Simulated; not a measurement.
Cell and atoms of amorphous silicon (Si64): The frame is taken from the quench, at a set temperature of 300 K (mean kinetic temperature of the stretch 312 K), run with the CHGNet potential and a short-range wall. The volume is set by the preparation, not predicted. It is a model cell: composition and starting density were chosen by hand, and all elements were melted together. Levels lie close to the Fermi energy in this frame, and no moments were tried. The stretch lasted under a few ps.

```yaml
crystal:
  lattice:
    - [10.93451, 0.00000, 0.00000]
    - [0.00000, 10.93451, 0.00000]
    - [0.00000, 0.00000, 10.93451]
  atoms:
    - { symbol: Si, position: [0.20706, 0.95757, 0.78116] }
    - { symbol: Si, position: [0.46858, 0.49268, 0.08652] }
    - { symbol: Si, position: [0.87975, 0.59540, 0.77216] }
    - { symbol: Si, position: [0.76163, 0.95272, 0.45387] }
    - { symbol: Si, position: [0.50680, 0.15148, 0.89399] }
    - { symbol: Si, position: [0.50364, 0.23963, 0.09618] }
    - { symbol: Si, position: [0.60332, 0.31677, 0.53208] }
    - { symbol: Si, position: [0.32842, 0.17193, 0.38560] }
    - { symbol: Si, position: [0.34113, 0.93564, 0.13126] }
    - { symbol: Si, position: [0.98642, 0.12628, 0.00413] }
    - { symbol: Si, position: [0.48130, 0.73299, 0.65355] }
    - { symbol: Si, position: [0.22468, 0.85136, 0.96909] }
    - { symbol: Si, position: [0.79967, 0.76424, 0.57773] }
    - { symbol: Si, position: [0.55483, 0.88655, 0.38175] }
    - { symbol: Si, position: [0.67219, 0.15892, 0.19638] }
    - { symbol: Si, position: [0.43664, 0.03132, 0.50942] }
    - { symbol: Si, position: [0.70462, 0.65136, 0.87646] }
    - { symbol: Si, position: [0.65629, 0.83548, 0.73031] }
    - { symbol: Si, position: [0.56730, 0.48538, 0.88586] }
    - { symbol: Si, position: [0.37959, 0.33586, 0.51749] }
    - { symbol: Si, position: [0.03779, 0.31806, 0.40923] }
    - { symbol: Si, position: [0.74223, 0.67454, 0.08072] }
    - { symbol: Si, position: [0.35579, 0.78323, 0.30147] }
    - { symbol: Si, position: [0.57640, 0.95630, 0.17013] }
    - { symbol: Si, position: [0.26212, 0.33168, 0.69826] }
    - { symbol: Si, position: [0.66290, 0.29514, 0.83561] }
    - { symbol: Si, position: [0.63489, 0.12072, 0.40364] }
    - { symbol: Si, position: [0.99636, 0.75112, 0.68258] }
    - { symbol: Si, position: [0.87925, 0.70269, 0.25955] }
    - { symbol: Si, position: [0.33091, 0.87385, 0.61106] }
    - { symbol: Si, position: [0.74809, 0.42909, 0.43113] }
    - { symbol: Si, position: [0.06650, 0.94152, 0.42398] }
    - { symbol: Si, position: [0.29971, 0.60015, 0.20990] }
    - { symbol: Si, position: [0.20449, 0.52107, 0.77251] }
    - { symbol: Si, position: [0.00286, 0.41777, 0.77254] }
    - { symbol: Si, position: [0.40488, 0.59912, 0.80658] }
    - { symbol: Si, position: [0.85605, 0.45291, 0.09663] }
    - { symbol: Si, position: [0.29270, 0.17223, 0.83685] }
    - { symbol: Si, position: [0.88672, 0.31943, 0.92390] }
    - { symbol: Si, position: [0.88009, 0.33347, 0.27632] }
    - { symbol: Si, position: [0.31581, 0.14194, 0.16841] }
    - { symbol: Si, position: [0.57709, 0.94137, 0.90944] }
    - { symbol: Si, position: [0.89371, 0.13064, 0.19170] }
    - { symbol: Si, position: [0.14708, 0.62038, 0.58108] }
    - { symbol: Si, position: [0.74414, 0.23062, 0.65976] }
    - { symbol: Si, position: [0.39726, 0.50480, 0.39435] }
    - { symbol: Si, position: [0.74967, 0.88531, 0.03578] }
    - { symbol: Si, position: [0.79134, 0.02005, 0.65244] }
    - { symbol: Si, position: [0.93082, 0.93021, 0.93955] }
    - { symbol: Si, position: [0.56605, 0.39087, 0.26723] }
    - { symbol: Si, position: [0.21480, 0.79475, 0.46057] }
    - { symbol: Si, position: [0.13890, 0.49356, 0.32690] }
    - { symbol: Si, position: [0.18104, 0.21654, 0.00596] }
    - { symbol: Si, position: [0.52680, 0.67752, 0.44933] }
    - { symbol: Si, position: [0.99651, 0.95079, 0.74596] }
    - { symbol: Si, position: [0.53136, 0.69536, 0.13196] }
    - { symbol: Si, position: [0.90985, 0.91078, 0.27168] }
    - { symbol: Si, position: [0.42938, 0.76843, 0.95365] }
    - { symbol: Si, position: [0.90924, 0.37678, 0.58289] }
    - { symbol: Si, position: [0.12468, 0.13424, 0.38016] }
    - { symbol: Si, position: [0.04372, 0.80274, 0.08045] }
    - { symbol: Si, position: [0.04163, 0.58999, 0.13524] }
    - { symbol: Si, position: [0.98266, 0.56794, 0.44966] }
    - { symbol: Si, position: [0.73859, 0.64138, 0.40725] }
```

Level of theory: PBE, scalar-relativistic without spin-orbit coupling (plane waves to 420 eV, PAW). Sampling: one k-point at (1/4, 1/4, 1/4); Fermi-Dirac width 0.05 eV; no spin polarisation. One k-point is coarse where levels lie close to the Fermi energy, as here: forces can move by some tenths of an eV/Å on a denser mesh.

**Question.** What static pressure (without the ions' kinetic part) does the frame have on this sampling and cutoff?

**Answer.** -0.44 GPa

**Question.** List the forces that the calculation returns.

**Answer.** 
| atom | Fx | Fy | Fz |
|---|---|---|---|
| Si1 | 1.16 | 1.22 | -0.27 |
| Si2 | 0.08 | -0.74 | 0.20 |
| Si3 | 0.17 | 0.10 | -0.08 |
| Si4 | 0.78 | -0.74 | -1.28 |
| Si5 | 0.18 | 0.15 | -0.05 |
| Si6 | -0.72 | 0.11 | -0.03 |
| Si7 | -1.12 | -1.11 | -0.94 |
| Si8 | 0.28 | -0.29 | 0.20 |
| Si9 | 0.37 | 0.08 | 0.67 |
| Si10 | -0.12 | 1.21 | -0.46 |
| Si11 | 0.15 | -0.24 | -0.11 |
| Si12 | 0.68 | -0.22 | 0.28 |
| Si13 | 0.45 | -0.58 | 0.01 |
| Si14 | -0.35 | 0.41 | 0.38 |
| Si15 | 0.21 | -0.26 | -0.35 |
| Si16 | 0.65 | 0.06 | -0.87 |
| Si17 | 0.02 | 0.41 | -1.29 |
| Si18 | 0.39 | -0.42 | 0.52 |
| Si19 | -0.23 | -0.28 | -0.01 |
| Si20 | 0.39 | -0.44 | 0.25 |
| Si21 | 0.50 | 0.54 | 0.86 |
| Si22 | 0.39 | -0.61 | 1.04 |
| Si23 | 0.54 | 0.50 | -0.66 |
| Si24 | -0.10 | -0.38 | -0.17 |
| Si25 | 0.02 | -0.26 | -0.35 |
| Si26 | 0.26 | 0.25 | 1.32 |
| Si27 | -0.58 | 0.93 | 0.95 |
| Si28 | -0.33 | -0.77 | -0.66 |
| Si29 | -0.15 | -0.53 | -0.40 |
| Si30 | -0.11 | 1.07 | 1.43 |
| Si31 | 0.20 | 0.07 | -0.82 |
| Si32 | -0.90 | -0.26 | -0.21 |
| Si33 | 0.20 | -1.41 | -0.80 |
| Si34 | -0.23 | -0.13 | -0.48 |
| Si35 | 0.04 | 0.45 | 0.06 |
| Si36 | 0.33 | 0.46 | 0.00 |
| Si37 | 0.42 | 0.58 | -0.27 |
| Si38 | 0.29 | -1.04 | -0.91 |
| Si39 | -0.65 | -0.91 | 0.66 |
| Si40 | -0.89 | 0.06 | -0.36 |
| Si41 | 0.01 | 0.77 | 0.13 |
| Si42 | -0.35 | -0.21 | -0.05 |
| Si43 | -0.58 | -0.35 | 0.88 |
| Si44 | -0.30 | 0.74 | 0.13 |
| Si45 | 1.05 | -0.01 | -0.54 |
| Si46 | 0.32 | 0.54 | -0.99 |
| Si47 | -1.20 | 0.69 | 0.39 |
| Si48 | 0.43 | -0.15 | 1.09 |
| Si49 | 0.29 | -0.09 | 0.94 |
| Si50 | 0.05 | 0.34 | -0.14 |
| Si51 | -0.77 | -0.65 | -0.11 |
| Si52 | 0.06 | -0.20 | -0.09 |
| Si53 | -0.19 | 0.32 | 1.32 |
| Si54 | -0.47 | -0.12 | -0.02 |
| Si55 | -0.71 | 0.49 | -1.46 |
| Si56 | 0.11 | 0.39 | 0.28 |
| Si57 | 0.25 | 1.33 | 0.71 |
| Si58 | 0.00 | -0.11 | -0.45 |
| Si59 | 0.29 | -0.30 | -0.17 |
| Si60 | 0.08 | -0.61 | -0.08 |
| Si61 | 0.28 | 0.28 | -0.01 |
| Si62 | -0.78 | -0.09 | 0.33 |
| Si63 | -0.37 | 0.15 | 0.50 |
| Si64 | -0.16 | -0.21 | 0.39 |
(forces in eV/Å)
